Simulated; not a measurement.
Start of a relaxation of (AlAs)8/(InAs)6 zinc blende (001) superlattice on InAs:

```xyz
28
Lattice="4.3777 0.0000 0.0000 0.0000 4.3777 0.0000 0.0000 0.0000 40.1300" Properties=species:S:1:pos:R:3 pbc="T T T"
Al     0.0000     0.0000     0.0000
As     2.1889     0.0000     1.3496
Al     2.1889     2.1889     2.6992
As     0.0000     2.1889     4.0487
Al     0.0000     0.0000     5.3983
As     2.1889     0.0000     6.7479
Al     2.1889     2.1889     8.0975
As     0.0000     2.1889     9.4471
Al     0.0000     0.0000    10.7966
As     2.1889     0.0000    12.1462
Al     2.1889     2.1889    13.4958
As     0.0000     2.1889    14.8454
Al     0.0000     0.0000    16.1949
As     2.1889     0.0000    17.5445
Al     2.1889     2.1889    18.8941
As     0.0000     2.1889    20.2437
In     0.0000     0.0000    21.7884
As     2.1889     0.0000    23.3331
In     2.1889     2.1889    24.8779
As     0.0000     2.1889    26.4226
In     0.0000     0.0000    27.9673
As     2.1889     0.0000    29.5120
In     2.1889     2.1889    31.0568
As     0.0000     2.1889    32.6015
In     0.0000     0.0000    34.1462
As     2.1889     0.0000    35.6910
In     2.1889     2.1889    37.2357
As     0.0000     2.1889    38.7804
```

These are PBE (plane waves to 420 eV, PAW) values and carry that method's errors. Scalar-relativistic, without spin–orbit coupling. Its k-point mesh 7×7×1, Fermi–Dirac width 0.01 eV.

Held fixed: cell quantities a, b, angles; free forces relaxed under 0.02 eV/Å.

Task: What does it relax into, and how much energy is released?

Result: The energy falls by 0.066 eV, and the end has space group P-4m2, which the start had and the run cannot lower.

```xyz
28
Lattice="4.3777 0.0000 0.0000 0.0000 4.3777 0.0000 0.0000 0.0000 39.5021" Properties=species:S:1:pos:R:3 pbc="T T T"
Al     0.0000     0.0000     0.1158
As     2.1889     0.0000     1.4282
Al     2.1889     2.1889     2.7396
As     0.0000     2.1889     4.0528
Al     0.0000     0.0000     5.3638
As     2.1889     0.0000     6.6758
Al     2.1889     2.1889     7.9874
As     0.0000     2.1889     9.2992
Al     0.0000     0.0000    10.6111
As     2.1889     0.0000    11.9227
Al     2.1889     2.1889    13.2347
As     0.0000     2.1889    14.5457
Al     0.0000     0.0000    15.8589
As     2.1889     0.0000    17.1702
Al     2.1889     2.1889    18.4827
As     0.0000     2.1889    19.7738
In     0.0000     0.0000    21.3319
As     2.1889     0.0000    22.8736
In     2.1889     2.1889    24.4176
As     0.0000     2.1889    25.9611
In     0.0000     0.0000    27.5059
As     2.1889     0.0000    29.0503
In     2.1889     2.1889    30.5947
As     0.0000     2.1889    32.1394
In     0.0000     0.0000    33.6829
As     2.1889     0.0000    35.2269
In     2.1889     2.1889    36.7687
As     0.0000     2.1889    38.3268
```
